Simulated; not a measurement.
The reference is BaTe in the rock salt structure (space group Fm-3m, No. 225; a = 6.9414 Å). Axes: x, y, z lie along the cube axes.

Computed with PBEsol (PAW, without spin-orbit coupling).

For the base:

```
Property                             Value
---------------------  -------------------
Smallest direct gap                1.82 eV
Pressure                          0.00 GPa
Valence-band top at Γ  0.00, 0.00, 0.00 eV
```

One thing is altered: biaxial strain −4.42 %, plane normal [110], relaxed out of plane (Cartesian); in-plane vectors clamped, the third vector and the atoms free.

How does this affect the smallest direct gap?

The smallest direct gap falls by 0.26 eV to 1.56 eV.

How does this affect the pressure?

The pressure (mean of the normal stresses, compression positive) goes from zero to 2.12 GPa.

Estimate the effect on the energy relative to the base.

The energy increases by 34 meV/atom.

Estimate the effect on the out-of-plane strain.

The out-of-plane strain comes out as +3.52 %.

How does this affect the valence-band top at Γ?

The valence-band top at Γ (three highest levels, from the VBM) goes from 0.00, 0.00, 0.00 eV to 0.00, -0.01, -0.25 eV.

With Te present, leaving out spin-orbit coupling can change the band edges. No phonon test of stability was made.
